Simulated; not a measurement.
Consider BaTe in the rock salt structure (space group Fm-3m, No. 225; a = 7.064 Å). Axes: x, y, z lie along the cube axes.

Computed with PBE, without spin-orbit coupling.

The change: uniaxial strain ε_zz = +2.00 %, all other strain components held at zero; the atoms relax in the strained cell.

**Question.** Predict the stress tensor and what it implies for the stiffness.

**Answer.** Stress of the strained cell less that of the base (GPa, compression positive):
```
  -0.19    0.00    0.00
   0.00   -0.19    0.00
   0.00    0.00   -1.17
```

Then −Δσ_ii/ε with ε = 0.0200 gives secant stiffness values (nonlinear terms included at this strain): C33 ≈ 58 GPa.

Stability against distortions was not tested.
